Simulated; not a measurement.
Structure of liquid or glassy (it is in mid-quench) Ge$_{36}$S$_{72}$ (periodic cell): The frame is taken from the quench, at a set temperature of 630 K (mean kinetic temperature of the ramp that ends there 779 K), run with the CHGNet potential and a short-range wall. The volume is set by the preparation, not predicted. It is a model cell: composition and starting density were chosen by hand, and all elements were melted together. Levels lie close to the Fermi energy in this frame, and no moments were tried. The stretch lasted under a few ps.

```
CELL_PARAMETERS angstrom
     14.17860     0.00000     0.00000
      0.00000    14.17860     0.00000
      0.00000     0.00000    14.17860
ATOMIC_POSITIONS crystal
  Ge 0.21801 0.93356 0.04355
  Ge 0.86917 0.65785 0.31701
  Ge 0.30801 0.49391 0.47290
  Ge 0.00204 0.51201 0.94312
  Ge 0.89174 0.54232 0.12280
  Ge 0.23985 0.13271 0.46226
  Ge 0.83892 0.29871 0.89879
  Ge 0.38745 0.56585 0.11255
  Ge 0.92059 0.16944 0.69617
  Ge 0.25509 0.59594 0.89565
  Ge 0.49989 0.63909 0.39871
  Ge 0.75345 0.29601 0.37073
  Ge 0.37559 0.99115 0.36326
  Ge 0.79245 0.71369 0.93224
  Ge 0.42928 0.23481 0.89559
  Ge 0.82032 0.90369 0.34224
  Ge 0.37118 0.03773 0.71008
  Ge 0.89437 0.92213 0.55890
  Ge 0.89085 0.02454 0.06581
  Ge 0.78493 0.38546 0.66953
  Ge 0.00089 0.11489 0.46626
  Ge 0.66031 0.87991 0.63374
  Ge 0.44848 0.79623 0.74424
  Ge 0.35011 0.35787 0.09528
  Ge 0.11334 0.61543 0.72883
  Ge 0.54751 0.39300 0.76343
  Ge 0.51466 0.85253 0.23739
  Ge 0.29123 0.76906 0.19506
  Ge 0.02810 0.55500 0.53552
  Ge 0.06454 0.15038 0.07175
  Ge 0.26035 0.16541 0.16886
  Ge 0.04577 0.02369 0.84840
  Ge 0.56893 0.33794 0.52049
  Ge 0.80102 0.85860 0.77626
  Ge 0.74711 0.12159 0.25795
  Ge 0.55978 0.62516 0.91520
  S  0.06998 0.46020 0.41021
  S  0.55316 0.68158 0.75366
  S  0.46491 0.31603 0.39111
  S  0.49564 0.45622 0.11897
  S  0.76460 0.82610 0.53585
  S  0.66934 0.28703 0.71167
  S  0.91291 0.18417 0.04383
  S  0.99616 0.62341 0.21229
  S  0.77569 0.46252 0.51217
  S  0.13526 0.69077 0.85917
  S  0.09015 0.24715 0.50620
  S  0.24047 0.82264 0.33019
  S  0.38776 0.24229 0.19962
  S  0.94004 0.88118 0.70028
  S  0.37396 0.83448 0.39421
  S  0.94568 0.65613 0.00052
  S  0.63582 0.48862 0.46572
  S  0.76473 0.70771 0.76700
  S  0.83043 0.15162 0.83013
  S  0.31283 0.61450 0.75405
  S  0.16694 0.79676 0.09969
  S  0.31934 0.04915 0.07021
  S  0.32122 0.41007 0.60177
  S  0.74135 0.01380 0.14569
  S  0.86637 0.09860 0.55710
  S  0.38962 0.66251 0.96591
  S  0.12965 0.25341 0.18475
  S  0.51580 0.84710 0.60666
  S  0.70493 0.97212 0.76306
  S  0.80258 0.52400 0.28082
  S  0.90813 0.17731 0.31386
  S  0.66789 0.24612 0.24924
  S  0.40514 0.22023 0.72209
  S  0.74144 0.65832 0.08225
  S  0.06969 0.47364 0.66775
  S  0.39794 0.87751 0.14110
  S  0.17086 0.46663 0.92544
  S  0.29139 0.26329 0.97365
  S  0.58004 0.70125 0.07252
  S  0.36905 0.63246 0.26227
  S  0.83162 0.85888 0.95217
  S  0.86271 0.45522 0.78648
  S  0.88731 0.63524 0.48165
  S  0.65452 0.45921 0.89696
  S  0.19662 0.28292 0.41442
  S  0.89318 0.29788 0.59707
  S  0.25814 0.47587 0.13187
  S  0.94964 0.40939 0.04521
  S  0.66879 0.23098 0.50976
  S  0.38476 0.62834 0.50187
  S  0.15033 0.03087 0.52997
  S  0.17384 0.56070 0.38818
  S  0.44384 0.40351 0.87512
  S  0.60537 0.84149 0.09853
  S  0.48998 0.04817 0.84409
  S  0.46536 0.90026 0.87728
  S  0.74769 0.02732 0.39319
  S  0.19514 0.94879 0.89051
  S  0.10977 0.69799 0.59136
  S  0.38126 0.07509 0.49706
  S  0.46479 0.44802 0.62781
  S  0.42882 0.45579 0.37362
  S  0.06576 0.12799 0.71072
  S  0.77362 0.78743 0.27414
  S  0.06744 0.99205 0.10185
  S  0.29686 0.77677 0.74339
  S  0.95436 0.84520 0.42615
  S  0.11949 0.14793 0.93580
  S  0.70507 0.34838 0.97081
  S  0.51585 0.01428 0.30183
  S  0.24360 0.05982 0.30463
  S  0.01783 0.07515 0.32547
```

These are PBE, scalar-relativistic without spin-orbit coupling (plane waves to 420 eV, PAW) values and carry that method's errors. Sampling: the zone centre alone; Fermi-Dirac width 0.1 eV; no spin polarisation. One k-point is coarse where levels lie close to the Fermi energy, as here: forces can move by some tenths of an eV/Å on a denser mesh.

Question: What static pressure (without the ions' kinetic part) does the frame have on this sampling and cutoff?

Answer: 2.30 GPa

Question: What forces act on the atoms?

Answer: 
```csv
atom,Fx,Fy,Fz
Ge1,-1.35,1.13,-0.76
Ge2,1.42,-0.83,0.39
Ge3,-0.73,0.57,-0.90
Ge4,0.43,0.45,-2.25
Ge5,-0.88,0.57,0.73
Ge6,0.24,-0.06,-1.05
Ge7,1.32,1.35,-0.28
Ge8,0.05,0.26,0.38
Ge9,-0.44,0.59,0.56
Ge10,-0.23,-0.84,0.93
Ge11,0.45,-0.24,-0.72
Ge12,0.90,0.80,1.84
Ge13,1.34,0.16,-0.38
Ge14,0.56,-1.66,0.61
Ge15,0.87,-0.11,-0.96
Ge16,2.12,1.17,1.74
Ge17,1.20,1.96,1.47
Ge18,-0.12,-0.09,-0.79
Ge19,-0.39,-0.60,-0.63
Ge20,-0.02,0.89,-0.13
Ge21,1.58,0.40,2.07
Ge22,0.22,0.45,1.13
Ge23,1.23,0.75,1.22
Ge24,1.26,-0.45,-0.70
Ge25,0.65,-0.37,-1.99
Ge26,1.19,0.31,0.00
Ge27,1.40,-0.57,1.66
Ge28,1.15,0.39,-0.32
Ge29,-0.23,1.10,-0.35
Ge30,-0.53,0.19,0.77
Ge31,0.05,-1.11,-0.12
Ge32,-0.39,0.05,0.90
Ge33,-1.76,2.01,-0.60
Ge34,1.79,-1.12,1.68
Ge35,1.66,-1.81,0.04
Ge36,-0.37,-0.44,-0.67
S37,0.11,0.52,0.15
S38,-0.55,-0.41,0.70
S39,0.26,0.29,0.69
S40,-0.35,-0.71,-0.46
S41,-0.33,0.16,-0.55
S42,-1.02,0.04,0.58
S43,-0.52,0.21,1.18
S44,0.26,0.87,0.82
S45,-0.91,-0.29,0.50
S46,-1.53,1.54,0.78
S47,-0.98,1.46,0.60
S48,-0.51,-0.18,1.34
S49,0.66,0.75,0.34
S50,0.67,-0.21,0.92
S51,-1.26,0.27,0.15
S52,-0.04,-0.03,-0.26
S53,0.62,-0.90,0.66
S54,0.28,0.10,-0.01
S55,0.17,-0.66,-1.45
S56,0.06,0.30,-2.07
S57,0.02,-0.93,0.03
S58,-0.01,0.91,0.49
S59,0.18,-0.63,0.70
S60,-0.09,0.38,0.34
S61,-0.48,-0.92,0.09
S62,-0.23,-0.42,1.29
S63,-0.15,-0.88,-0.84
S64,-0.89,0.64,-1.07
S65,-1.36,0.69,-1.22
S66,-0.77,-0.58,-0.62
S67,-0.48,1.04,-0.72
S68,-1.65,0.52,-1.29
S69,-0.51,-1.20,0.25
S70,-0.30,-0.93,-0.21
S71,0.08,0.17,0.73
S72,-2.13,-0.99,-0.69
S73,0.15,0.24,-0.36
S74,-0.80,0.80,1.07
S75,1.10,1.03,0.61
S76,-0.07,0.53,-1.03
S77,0.06,1.19,-1.12
S78,-0.29,-0.57,0.25
S79,0.60,0.19,-0.15
S80,0.52,0.31,-0.27
S81,0.00,-0.82,0.38
S82,0.70,-0.55,0.30
S83,-0.73,0.26,0.28
S84,-0.53,-0.39,1.37
S85,1.42,-1.59,-1.23
S86,-0.42,1.18,0.93
S87,-0.96,-0.49,-0.14
S88,0.54,-0.61,0.05
S89,-0.87,-0.37,0.27
S90,0.60,0.21,-0.88
S91,-1.10,-1.63,-1.20
S92,0.24,0.23,-0.46
S93,-0.89,0.16,0.24
S94,0.55,-1.07,-1.16
S95,-0.44,-0.96,0.41
S96,0.78,0.43,0.74
S97,-0.07,-0.24,-0.27
S98,0.29,-0.63,-0.68
S99,0.52,0.00,0.35
S100,-1.39,-2.42,-1.76
S101,0.15,0.09,1.03
S102,-0.46,-1.26,0.03
S103,-0.42,1.07,-0.19
S104,1.10,1.54,-1.75
S105,-1.09,-0.15,0.50
S106,0.11,-0.05,-0.30
S107,-0.43,0.14,-0.19
S108,-0.46,-0.96,-2.11
```
(forces in eV/Å)
